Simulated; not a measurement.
## Mg(Al,Ga)2O4: AlGaMgO$_{4}$

A 28-atom cell of Mg(Al,Ga)2O4 started in the spinel structure, site fractions Al 0.500, Ga 0.500, short-range order -0.33 in the first shell of the mixed sites (0 is random, a negative value favours unlike neighbours), space group P4_122 at the end, an ordered arrangement that its symmetry holds.

Values marked by level come from PBE (plane waves to 420 eV, PAW); HSE06 (plane waves to 420 eV, PAW). Geometries and values that name no level are of the first. Spin–orbit coupling is left out; PBE gaps are too small against experiment. Its k-point mesh 4×4×3, Fermi–Dirac width 0.01 eV. HSE06 ran on meshes of its own (3×3×2); its edges and gaps are taken over the mesh and over extra points off it, mostly where PBE has its edges.

```
Quantity                                                                              Result
----------------------------------------------  --------------------------------------------
volume per atom                                                                     10.25 Å³
Al–O bonds                                      1.941 Å on average, from 1.940 to 1.944 (24)
Ga–O bonds                                      2.020 Å on average, from 2.017 to 2.023 (24)
Mg–O bonds                                      1.978 Å on average, from 1.975 to 1.980 (16)
PBE gap over the mesh and listed points off it                                       3.84 eV
HSE06 gap (3×3×2 mesh)                                                               5.52 eV
```

```
CELL_PARAMETERS angstrom
      0.00000    -4.15666    -4.15666
      0.00000    -4.15666     4.15666
     -8.30171     0.00000     0.00000
ATOMIC_POSITIONS crystal
  Mg 0.99995 0.49995 0.75000
  Mg 0.50005 0.00005 0.25000
  Mg 0.50005 0.49995 0.00000
  Mg 0.99995 0.00005 0.50000
  Al 0.75000 0.49385 0.37500
  Ga 0.25000 0.00624 0.87500
  Al 0.99385 0.25000 0.12500
  Ga 0.50624 0.75000 0.62500
  Ga 0.99376 0.75000 0.12500
  Al 0.50615 0.25000 0.62500
  Ga 0.25000 0.49376 0.37500
  Al 0.75000 0.00615 0.87500
  O  0.76973 0.49120 0.14178
  O  0.28019 0.00876 0.63222
  O  0.28019 0.49124 0.61778
  O  0.76973 0.00880 0.10822
  O  0.50880 0.23027 0.85822
  O  0.99124 0.71981 0.36778
  O  0.99120 0.23027 0.89178
  O  0.50876 0.71981 0.38222
  O  0.21981 0.49124 0.13222
  O  0.73027 0.00880 0.64178
  O  0.73027 0.49120 0.60822
  O  0.21981 0.00876 0.11778
  O  0.50876 0.78019 0.86778
  O  0.99120 0.26973 0.35822
  O  0.99124 0.78019 0.88222
  O  0.50880 0.26973 0.39178
```
